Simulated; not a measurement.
Start of a relaxation of a one-dimensional Br body, 1 atoms a period:

```
CELL_PARAMETERS angstrom
     11.00000     0.00000     0.00000
      0.00000    11.00000     0.00000
      0.00000     0.00000     2.11680
ATOMIC_POSITIONS crystal
  Br 0.50000 0.50000 0.00000
```

Calculation: PBE (plane waves to 420 eV, PAW). Mesh 1×1×142. No spin polarisation. It repeats along c; a and b span vacuum. A hypothetical model. Values not marked SOC lack spin–orbit coupling. Fermi–Dirac width 0.02 eV. The period is free, but with one atom in it the spacing stays even, so the chain can't pair up into Br₂ molecules.

Task: What does it relax into, and how much energy is released?

Result: The free energy falls by 1.376 eV a period.

```
CELL_PARAMETERS angstrom
     11.00000     0.00000     0.00000
      0.00000    11.00000     0.00000
      0.00000     0.00000     2.56571
ATOMIC_POSITIONS crystal
  Br 0.50000 0.50000 0.00000
```
